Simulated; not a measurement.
Ni(OH)2 (P-3m1, No. 164, 5 atoms in the cell; start mp-27912)

Computed with PBE-D3(BJ) (plane waves, PAW).

Cell: relaxed at this level.

```
Item                             Value
-------------------------  -----------
interlayer binding energy  37.4 meV/Å²
layer repeat distance          4.447 Å
```

Note: the magnetic order was assumed, not searched for or taken from measurement; a distance lies near a switch of the dispersion term, which can move the cell; the relaxation could not lower the start's symmetry, so the cell can be a saddle point above a distorted one.

Static lattice: no zero-point or thermal effects.

Cost on a shared machine: about 100 core-seconds (a rough figure).

A start named mp-… is a Materials Project structure, which need not be a measured phase.
